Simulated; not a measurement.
Faces of corundum in 1x1 cells, as slabs relaxed from ideal cuts; for each face the lowest of the symmetric, stoichiometric cuts and spin starts that were computed. The slabs keep the symmetry of their cuts; real faces may buckle, or reconstruct in larger cells. No spin-orbit coupling, no Hubbard U.

Calculation: PBE (plane waves to 420 eV, PAW).

```csv
face,cell area (Å²),outermost plane spacing of the ideal cut (Å),γ unrelaxed (J/m²),γ relaxed (J/m²),"ionisation potential, top face (eV)"
(0001),20.03,0.85,3.48,?,?
(10-10) (4 Al–O bonds broke),63.12,0.11,3.38,2.01,8.49
(10-11) (2 Al–O bonds broke),22.07,0.36,3.27,2.00,8.48
(11-20),36.44,0.20,2.62,1.90,?
```

What belongs in the gaps?


- (0001), γ relaxed (J/m²): 1.53
- (0001), ionisation potential, top face (eV): 6.65
- (11-20), ionisation potential, top face (eV): 8.38
